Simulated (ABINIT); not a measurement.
Input and output of a self-consistent single point for MnAs (P6_3/mmc, 4 atoms in the cell) (ABINIT)

Computed with PBE, norm-conserving pseudopotentials (PseudoDojo nc-sr-05 PBE standard) (plane waves; ABINIT 10.0.3).

This input was run:

```
# MnAs, PseudoDojo nc-sr-05 PBE standard
pp_dirpath "./"
pseudos "Mn.upf, As.upf"
acell 7.0059366264 7.0059366264 10.6865259567
rprim
         1.0000000000   -0.0000000002    0.0000000000
        -0.4999999998    0.8660254039    0.0000000000
         0.0000000000    0.0000000000    1.0000000000
natom 4
ntypat 2
znucl 25 33
typat 1 1 2 2
xred
         0.0000000000    0.0000000000    0.0000000000
         0.0000000000    0.0000000000    0.5000000000
         0.6666666667    0.3333333333    0.7500000000
         0.3333333333    0.6666666667    0.2500000000
ecut 1306 eV
nsppol 2
spinat
      0 0 4
      0 0 4
      0 0 0
      0 0 0
occopt 3
tsmear 0.00367493
nband 43
kptopt 1
ngkpt 7 7 4
nshiftk 1
shiftk 0 0 0
nstep 50
tolvrs 1.0e-12
prtwf 0
prtden 0
enunit 2
```

Output (repeated stretches shortened):

```
 Symmetries : space group P6_3/m m c (#194); Bravais hP (primitive hexag.)

 -outvars: echo values of preprocessed input variables --------
            acell      7.0059366264E+00  7.0059366264E+00  1.0686525957E+01 Bohr
             ecut      4.79946190E+01 Hartree
           enunit           2
              ixc     -101130
         kptrlatt        7    0    0      0    7    0      0    0    4
          kptrlen      4.27461038E+01
            natom           4
            nband          43
            ngfft          45      45      72
             nkpt          24
           nspden           2
           nsppol           2
            nstep          50
             nsym          24
           ntypat           2
           occopt           3
            rprim      1.0000000000E+00 -2.0000000000E-10  0.0000000000E+00
                      -4.9999999980E-01  8.6602540390E-01  0.0000000000E+00
                       0.0000000000E+00  0.0000000000E+00  1.0000000000E+00
          spgroup         194
           spinat      0.0000000000E+00  0.0000000000E+00  4.0000000000E+00
                       0.0000000000E+00  0.0000000000E+00  4.0000000000E+00
                       0.0000000000E+00  0.0000000000E+00  0.0000000000E+00
                       0.0000000000E+00  0.0000000000E+00  0.0000000000E+00
           tolvrs      1.00000000E-12
           tsmear      3.67493000E-03 Hartree
            typat      1  1  2  2
             xred      0.0000000000E+00  0.0000000000E+00 -1.3877787808E-17
                       0.0000000000E+00  0.0000000000E+00  5.0000000000E-01
                       6.6666666667E-01  3.3333333333E-01  7.5000000000E-01
                       3.3333333333E-01  6.6666666667E-01  2.5000000000E-01
            znucl       25.00000   33.00000

== DATASET  1 ==================================================================

 Real(R)+Recip(G) space primitive vectors, cartesian coordinates (Bohr,Bohr^-1):
 R(1)=  7.0059366 -0.0000000  0.0000000  G(1)=  0.1427361  0.0824087  0.0000000
 R(2)= -3.5029683  6.0673191  0.0000000  G(2)=  0.0000000  0.1648174  0.0000000
 R(3)=  0.0000000  0.0000000 10.6865260  G(3)=  0.0000000  0.0000000  0.0935758
 Unit cell volume ucvol=  4.5425486E+02 bohr^3
 Angles (23,13,12)=  9.00000000E+01  9.00000000E+01  1.20000000E+02 degrees

 getcut: wavevector=  0.0000  0.0000  0.0000  ngfft=  45  45  72
         ecut(hartree)=     47.995   => boxcut(ratio)=   2.01384

12 -101130 2 -1 1464                          pspcod,pspxc,lmax,lloc,mmax
     nproj     2     2     2

12 -101130 2 -1 1358                          pspcod,pspxc,lmax,lloc,mmax
     nproj     2     2     2

   5.40769576E+03                                ecore*ucvol(ha*bohr**3)

_setup2: Arith. and geom. avg. npw (full set) are    7214.760    7214.745
--- !BeginCycle
solver: {iscf: 7, nstep: 50, nline: 4, wfoptalg: 0, }
tolerances: {tolvrs: 1.00E-12, }
...

     iter   Etot(hartree)     deltaE(h) residm    vres2    magn
 ETOT  1  -428.68968206397    -4.29E+02 8.51E-01 8.31E+02 5.225
 ETOT  2  -426.67805093602     2.01E+00 5.21E-02 3.66E+04 3.156
 ETOT  3  -429.77277775999    -3.09E+00 2.05E-02 2.69E+03 5.295
 ETOT  4  -429.98049623689    -2.08E-01 2.77E-03 2.87E+02 5.879
 ETOT  5  -430.00357686020    -2.31E-02 8.24E-04 4.42E+01 6.107
 ETOT  6  -430.00762856722    -4.05E-03 2.18E-03 3.58E-01 6.285
   [... 5 lines left out ...]
 ETOT 12  -430.00774911976    -3.64E-10 4.64E-04 1.59E-07 6.376
 ETOT 13  -430.00774911975     2.05E-12 1.97E-04 1.12E-08 6.376
 ETOT 14  -430.00774911976    -1.15E-11 3.46E-04 3.41E-10 6.376
 ETOT 15  -430.00774911976     5.06E-12 1.42E-04 1.40E-11 6.376
 ETOT 16  -430.00774911976    -4.04E-12 2.35E-04 8.11E-13 6.376
 At SCF step   16       vres2   =  8.11E-13 < tolvrs=  1.00E-12 =>converged.

 Cartesian components of stress tensor (hartree/bohr^3)
  sigma(1 1)=  3.72203953E-05  sigma(3 2)=  0.00000000E+00
  sigma(2 2)=  3.72203943E-05  sigma(3 1)=  0.00000000E+00
  sigma(3 3)=  1.01490150E-04  sigma(2 1)= -8.11992426E-13

 Integrated electronic and magnetization densities in atomic spheres:
 Radius=ratsph(iatom), smearing ratsm=  0.0000. Diff(up-dn)=approximate z local magnetic moment.
 Atom    Radius    up_density   dn_density  Total(up+dn)  Diff(up-dn)
    1   2.00000     7.992613     4.887973     12.880586     3.104640
    2   2.00000     7.992613     4.887973     12.880586     3.104640
    3   2.00000     6.117338     6.218652     12.335990    -0.101314
    4   2.00000     6.117338     6.218652     12.335990    -0.101314
  Sum:             28.219903    22.213250     50.433153     6.006653
 Total magnetization (from the atomic spheres):             6.006653
 Total magnetization (exact up - dn):                       6.375732

 ----iterations are completed or convergence reached----

 reduced coordinates (array xred) for    4 atoms
       0.000000000000      0.000000000000     -0.000000000000
       0.000000000000      0.000000000000      0.500000000000
       0.666666666667      0.333333333333      0.750000000000
       0.333333333333      0.666666666667      0.250000000000
 cartesian forces (eV/Angstrom) at end:
    1     -0.00000000000000    -0.00000000000000    -0.00000000000000
    2     -0.00000000000000    -0.00000000000000    -0.00000000000000
    3      0.00000000000000    -0.00000000000000     0.00000000000000
    4      0.00000000000000     0.00000000000000    -0.00000000000000
 frms,max,avg= 6.5825393E-26 1.8256679E-25   0.000E+00  0.000E+00  0.000E+00 e/A
 length scales=  7.005936626400  7.005936626400 10.686525956700 bohr
              =  3.707381987517  3.707381987517  5.655065975291 angstroms
 Fermi (or HOMO) energy (hartree) =   0.30270   Average Vxc (hartree)=  -0.43338
 Magnetization (Bohr magneton)=  6.37573181E+00
 Total spin up =  3.31878659E+01   Total spin down =  2.68121341E+01
   [... lines left out ...]
 Fermi (or HOMO) energy (eV) =   8.23686   Average Vxc (eV)= -11.79298
   [... lines left out ...]
 -69.55390  -69.54325  -38.25406  -38.23970  -38.23970  -38.22745  -38.22745  -38.13238
 -27.56321  -27.56321  -27.55662  -27.55662  -27.55609  -27.55498  -27.54624  -27.54624
 -27.54470  -27.54470   -5.02707   -2.56885    2.13079    5.36317    5.36317    7.12644
   8.15526    8.15526    8.32034    8.32034    8.70603    8.70603    9.59619    9.62855
   9.62855   10.87336   12.08897   12.62233   12.62233   13.97088   15.33496   15.33496
  19.04025   19.15654   19.17407
 prteigrs : prtvol=0 or 1, do not print more k-points.

--- !EnergyTerms
comment             : Components of total free energy in Hartree
kinetic             :  2.49324355440684E+02
hartree             :  1.15583051033219E+02
xc                  : -8.42232097067482E+01
Ewald energy        : -2.61730118906358E+02
psp_core            :  1.19045412480485E+01
local_psp           : -3.41622125421375E+02
non_local_psp       : -1.19241440924663E+02
internal            : -4.30004947237193E+02
'-kT*entropy'       : -2.80188257061552E-03
total_energy        : -4.30007749119764E+02
total_energy_eV     : -1.17011059240725E+04
band_energy         : -4.49179202872325E+01
...

-Cartesian components of stress tensor (GPa)         [Pressure= -1.7254E+00 GPa]
- sigma(1 1)=  1.09506165E+00  sigma(3 2)=  0.00000000E+00
- sigma(2 2)=  1.09506162E+00  sigma(3 1)=  0.00000000E+00
- sigma(3 3)=  2.98594279E+00  sigma(2 1)= -2.38896379E-08

 Calculation completed.
```

The run converged in 16 iterations.

The starting cell comes from a database of computed structures (which also holds hypothetical and non-ambient phases and stackings), without a prior relaxation at this level. Its lattice was rescaled by a random factor within 2.5 % of one. The magnetic order is the one reached from the typed start; others were not searched systematically.

Cost on one core of a shared machine: roughly 20 min.
